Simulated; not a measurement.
1T (CdI2-type) PtTe2 was calculated with r²SCANh (PAW).

Numerical settings: plane-wave cutoff 520 eV, 9×9×6 k mesh (along the axes of the cell as run), Fermi–Dirac smearing 0.05 eV, scalar-relativistic PAW data made under PBE.

Computed at the level's own relaxed cell.

Question: Predict the lattice constant a and lattice parameter c.

Answer: 
* **lattice constant a**: 4.027 Å
* **lattice parameter c**: 5.583 Å

Measured, for comparison: lattice constant a 4.026 Å, lattice parameter c 5.221 Å (temperature not stated, not corrected to a static lattice; as tabulated in Pelayo et al. (2023), arXiv:2312.15371). Computed (rounded) less measured: lattice constant a 0.0 %, lattice parameter c +6.9 %.

Note: the cell comes from a level without a dispersion term, which matters for the spacing of layers, chains or molecules.

Spin–orbit coupling is not included.

Static lattice: no zero-point or thermal effects.

Cost on a shared machine: roughly 2.2 core-hours.
